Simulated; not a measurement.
ZnF2: stress against strain

ZnF2 (rutile, P4_2/mnm, 11.603 Å³/atom at rest, c along z) under a strain ε along a (axis x), the other axes held. PBEsol in a plane-wave DFT program (PAW, default set), 420 eV, 7×7×11 Γ-centred mesh, Fermi-Dirac smearing 0.05 eV; ions are relaxed within the symmetry of each cell. Stress is positive for a compressed cell.

Here s stands for strain and y for stress xx.

```
strain (%)  stress xx (GPa)
----------  ---------------
-1.20                  1.53
-0.60                  0.77
0.00                   0.01
0.60                  -0.74
1.20                  -1.47
3.00                      ?
```

**Question.** Using a straight line, estimate the missing y at s = 3.00 from the other rows, showing the fit.

**Answer.** Means: s 0, y 0.020. About the means, the sum of products is -4.5060 and the sum of squares of s is 3.6000; the slope is their ratio. Least squares gives y = 0.020 - 1.2517·s. Residuals (row less fit): 0.008, -0.001, -0.010, -0.009, 0.012; standard error 0.011 (degrees of freedom: 3). The slope gives the elastic constant C11 = 125 ± 0.6 GPa. At the withheld row, y = 0.020 - 1.2517 × 3.0 = -3.735 GPa. The calculation gives -3.51 GPa, 0.225 GPa above the prediction (4.5 % of the range of y in the table). The row lies outside the fitted rows, so this is an extrapolation. From the scatter of the fitted rows alone, a prediction at this place has a standard error of 0.022 GPa, so the miss is 10.2 times that.

One order more doesn't follow all runs of the series either: the slope changes along it. Rows are the converged runs of the series near zero and its far end; series whose fitted rows scatter by over a few per cent of the range, as at a crossing or softening among them, aren't shown in this form. Most that stay on the fit to the last digits aren't either.
